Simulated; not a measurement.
A zone-centre phonon calculation of TaP (I4_1md, 4 atoms in the cell) with the program.

Method of the run: LDA (PW92), default PAW files made with PBE (plane waves).

```
TaP
1.0
   -1.65751     1.65751     5.68359
    1.65751    -1.65751     5.68359
    1.65751     1.65751    -5.68359
Ta P
2 2
Cartesian
  0.00000   1.65751   2.83702
  0.00000   0.00000  11.36241
  1.65751   0.00000   1.89173
  0.00000   0.00000   4.73352
```

Reference input (self-consistent single point, DFT, LDA (PW92), plane waves, default PAW files made with PBE): basis.ecutwfc = 420 eV; kpoints.mp_grid.grid = 12 12 12; hamiltonian.xc = lda; hamiltonian.pseudopotentials = {kind: paw} (the program's default PAW files); scf.occupations.method = fermi_dirac; scf.occupations.width = 0.1 eV. This run's input differs from it in these lines:

Input:
```diff
@@ -18,7 +18,5 @@
 scf:
-  occupations: { method: fermi_dirac, width: 0.1 }
-output:
-  forces: true
-  eigenvalues: true
-  stress: true
+  occupations: { method: fermi_dirac, width: 0.5 }
+phonons:
+  method: dfpt
```

Output (repeated stretches shortened):

```
SCF iter   1: F=—  HF=-20821.843187 eV  |F-HF|=—  |Δ(HF+E_count)|=         —  Δρ=7.94e-3  dr2=2.72e-2  ethr=1.77e-3  ⟨swp⟩=6.2  Hψ=76766  notcnv=0
all-band conjugate gradients solve this SCF's bands
automatic band count: the SCF goes on with 34 bands, as 26 were too few: they end inside the smearing window of the response
preconditioner: auto → Kerker (q_TF=auto, 2.489 Å⁻¹)
   [... lines left out ...]
SCF iter   5: F=—  HF=-20821.835667 eV  |F-HF|=—  |Δ(HF+E_count)|=   2.10e-6  Δρ=2.91e-5  dr2=5.34e-7  ethr=3.90e-8  ⟨swp⟩=1.1  Hψ=9904  notcnv=0
SCF iter   6: F=—  HF=-20821.835647 eV  |F-HF|=—  |Δ(HF+E_count)|=   1.98e-5  Δρ=5.23e-6  dr2=1.82e-8  ethr=1.48e-9  ⟨swp⟩=2.5  Hψ=13950  notcnv=0
SCF iter   7: F=—  HF=-20821.835647 eV  |F-HF|=—  |Δ(HF+E_count)|=   3.02e-9  Δρ=7.69e-7  dr2=2.75e-10  ethr=5.07e-11  ⟨swp⟩=2.7  Hψ=14330  notcnv=0
SCF iter   8: F=-20821.835647 eV  HF=-20821.835647 eV  |F-HF|=1.09e-11  |Δ(HF+E_count)|=  6.18e-11  Δρ=1.02e-7  dr2=4.98e-12  ethr=1.00e-12  ⟨swp⟩=5.5  Hψ=42225  notcnv=0
SCF 1 converged in 8 iterations: F = -20821.835647 eV  dr2 = 4.98e-12
DFPT response loops at Γ: preconditioner auto → Kerker (q_TF=auto, 2.489 Å⁻¹) (partly filled bands, converged f_vac=0.000) …
Free energy (F): -20821.835647 eV
Internal energy: -20820.487854 eV  (E = F + TS)
E sigma→0 (E₀):  -20821.161750 eV
Entropy (-TS):   -1.347793 eV (-336.948 meV/atom)
Fermi energy:    15.944861 eV
--- Phonons (Γ-DFPT): 6 representative perturbations + reference, on 280 of 1728 k-points (Σ response iterations 18) ---
  k mesh reduced under 4 symmetry operations, with k and −k counted as one. Each operation leaves every solved displacement unchanged or reverses it
  ASR residual: 2.130e-3 → 0.000e0 eV/Å²; symmetrization residual: 2.618e-6 eV/Å²
  ASR residual per site (eV/Å²): 2.13e-3 2.13e-3 1.83e-4 1.83e-4
  Γ frequencies (cm⁻¹): 0.00 0.00 0.00 132.48 132.48 167.36 316.38 316.38 350.10 372.12 372.12 388.78
  non-analytic LO–TO correction: not included (Born effective charges unavailable; polar crystals: no LO–TO splitting at Γ)
```

The run converged in 8 iterations. 

Summary of the result:
```
Property                                                                                                 Value
--------------------------------------------------------  ----------------------------------------------------
Free energy E − TS (on the zero of these files)                                                 -20821.8356 eV
Fermi level (on the code's own zero)                                                                  15.94 eV
Zone-centre frequencies (cm⁻¹; negative means imaginary)  0, 0, 0, 132, 132, 167, 316, 316, 350, 372, 372, 389
```

The starting cell comes from a database of computed structures (which also holds hypothetical and non-ambient phases and stackings), without a prior relaxation at this level. Its lattice was rescaled by up to half a per cent. Spin polarisation is off.

Cost on one core of a shared machine: roughly 10 min.
